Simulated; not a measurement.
Functionals compared on H on the 1x1 (111) surface of ceria (cut with top plane O), one in a 2x2 cell, started at the site 'top Ce', in the program (plane waves, PAW). The structure was relaxed with PBE; the other rows are single points on it, each with its references at the same level. Cutoff 420 eV (500 eV for r2SCAN). Symmetry kept H above Ce, where it hardly binds: it stays close to a free H atom with its one unpaired electron, and the adsorption energy is roughly half the bond energy of H2. This is not the stable adsorption state, in which H sits on a surface O as a hydroxyl and its electron reduces a Ce ion. All four functionals used the mesh 3x3x1.

Model: 37-atom slab, 7.8 Å thick at the start under the adsorbate (thin: gaps and levels are the slab's own), 3x3x1 mesh, Fermi-Dirac 0.01 eV, dipole correction, 16 atoms held, the rest relaxed; symmetry of the start imposed; spin-polarised, ending with about 1.0 μB a cell; orders that need a larger cell were not tried, no spin-orbit, no U, no dispersion correction. These notes are the PBE run's. RPBE: The program's check for a lower electronic state was not made. r2SCAN: The program's check for a lower electronic state was not made. HSE06: The program's check for a lower electronic state was not made. Adsorption energies are against ½ H2(g). A negative adsorption energy means that the adsorbate is more stable on the surface than in its reference.

```tsv
functional	adsorption energy (eV)	gap of the slab on its k-mesh (eV)	highest filled level below the top vacuum level (eV)	magnetic moment of the cell (μB)
PBE	2.25	1.84	6.22	1.00
RPBE	2.32	1.85	6.10	1.00
r2SCAN	2.24	2.08	6.55	1.00
HSE06	2.25	3.41	7.16	1.00
```

The program is a first-principles code.
